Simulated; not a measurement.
Te: biaxial strain −2.56 %, plane normal [001], relaxed out of plane

The reference is Te (space group P3_121, No. 152; a = 4.624 Å, c = 5.903 Å; made of chains). Axes: x lies along a and z along c of the hexagonal cell.

One thing is altered: biaxial strain −2.56 %, plane normal [001], relaxed out of plane (Cartesian); in-plane vectors clamped, the third vector and the atoms free.

The values are results of plane-wave PAW DFT at the r2SCAN level (unnamed code 500 eV), no spin-orbit coupling, not measurements. Γ-centred 8×8×6 mesh, Fermi–Dirac width 0.05 eV.

- Volume per atom = 35.11 Å³ (base 36.44 Å³)
- Space group = P3_121 (No. 152) (base P3_121 (No. 152))
- Pressure (mean of the normal stresses, compression positive) = 3.3 kbar (base 0.0 kbar)
- Band gap = 0.34 eV (base 0.55 eV)
- Gap character = indirect, L–H (80 % along) → H (base indirect, k = (1/4, 3/8, -1/2) in the run's primitive reciprocal basis → H)
- Smallest direct gap = 0.36 eV (base 0.60 eV)
- Width of the top valence band = 2.53 eV (base 2.25 eV)
- Electron mass = 0.075 mₑ out of plane, 0.069 mₑ in plane (at H) (base 0.089 mₑ along c, 0.11 mₑ across (at H))
- Out-of-plane strain = +1.49 %
- Ratio −ε⊥/ε∥ = 0.58

Cost of the whole job for the changed cell (relaxation, final SCF and bands): roughly 110 core-seconds.

Spin-orbit coupling, missing from the scalar runs, can matter with Te. Effective masses come from finite differences of ±0.01 Å⁻¹. Stability against distortions was not tested. No dispersion term is included, though the crystal is made of layers, chains or molecules, so its spacings can come out too wide.
